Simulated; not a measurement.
# What biaxial strain +3.56 %, plane normal [111], relaxed out of plane does to AlAs

The parent structure is AlAs in the zinc blende structure (space group F-43m, No. 216; a = 5.728 Å). Axes: x, y, z lie along the cube axes.

It is then changed as follows: tensile biaxial strain of 3.56 % in the plane normal to [111], as in epitaxy on a mismatched substrate; the out-of-plane cell vector and the atoms relax.

All numbers come from PBE, spin-orbit coupling left out. k-mesh 10×10×10 (Γ-centred); smearing 0.05 eV (Fermi–Dirac).

* **Volume per atom**: 24.79 Å³ (base 23.50 Å³)
* **Shortest interatomic distance**: 2.484 Å (base 2.480 Å)
* **Energy relative to the base (free energy F)**: +26 meV/atom
* **Pressure (mean of the normal stresses, compression positive)**: -3.17 GPa (base 0.00 GPa)
* **Band gap**: 1.09 eV (base 1.50 eV)
* **Gap character**: direct at Γ
* **Electron mass**: 0.092 mₑ out of plane, 0.080 mₑ in plane (at Γ) (base 0.90 mₑ along k, 0.24 mₑ across (at X))
* **Hole mass**: 0.074 mₑ out of plane, 1.2 mₑ in plane (at Γ)
* **Valence-band top at Γ (three highest levels, from the VBM)**: 0.00, -0.31, -0.31 eV (base 0.00, 0.00, 0.00 eV)
* **Out-of-plane strain**: -1.62 %
* **Ratio −ε⊥/ε∥**: 0.45
* **Mean in-plane stress (compression positive)**: -4.8 GPa

Cost of the whole job for the changed cell (relaxation, final SCF and bands): around 30 core-seconds (rough).

Effective masses come from finite differences of ±0.01 Å⁻¹. Along k means along the line from Γ to the band edge. No phonon test of stability was made. k-point labels follow each cell's own Brillouin zone.
